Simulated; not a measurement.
Base system: Ta in the bcc (W type) structure (space group Im-3m, No. 229; a = 3.282 Å).

Structures relaxed with PBEsol, PAW, 420 eV (no spin-orbit coupling).

Base:

Simulated powder pattern, Cu Kα1, λ = 1.54056 Å (kinematic, ideal powder, no thermal factors, no anomalous dispersion; the 8 strongest lines at most, above 2 %, up to 2θ = 90°):

| 2θ (°) | I/Imax (%) | hkl |
|---|---|---|
| 38.77 | 100 | (110) |
| 55.99 | 18 | (200) |
| 70.19 | 36 | (211) |
| 83.19 | 12 | (220) |

The change: an isotropic linear strain of +2.04 %, atoms relaxed at fixed cell.

Q: Predict the new powder pattern.

A: 
Simulated powder pattern, Cu Kα1, λ = 1.54056 Å (kinematic, ideal powder, no thermal factors, no anomalous dispersion; the 8 strongest lines at most, above 2 %, up to 2θ = 90°):

| 2θ (°) | d (Å) | I/Imax (%) | hkl |
|---|---|---|---|
| 37.97 | 2.368 | 100 | (110) |
| 54.78 | 1.674 | 18 | (200) |
| 68.58 | 1.367 | 37 | (211) |
| 81.17 | 1.184 | 12 | (220) |

The indices refer to the base's conventional cell; one index is shown for lines that coincide.

No phonon test of stability was made. All final runs are without spin polarisation.
